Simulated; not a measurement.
Base system: PbTiO3 (space group P4mm, No. 99; a = 3.842 Å, c = 4.487 Å).

The values are results of r2SCAN, spin-orbit coupling left out, not measurements.

Before the change:

```
Quantity                Result
-------------------  ---------
Smallest direct gap    3.16 eV
Pressure             -0.01 GPa
```

One thing is altered: an isotropic linear strain of +5.83 %, atoms relaxed at fixed cell.

Q: How does this affect the smallest direct gap and pressure?

A: The smallest direct gap drops by 0.05 eV to 3.11 eV; the pressure (mean of the normal stresses, compression positive) falls by 10.80 GPa (-0.01 GPa → -10.81 GPa).

Spin-orbit coupling, missing from the scalar runs, can matter with Pb. Stability against distortions was not tested. All final runs are without spin polarisation.
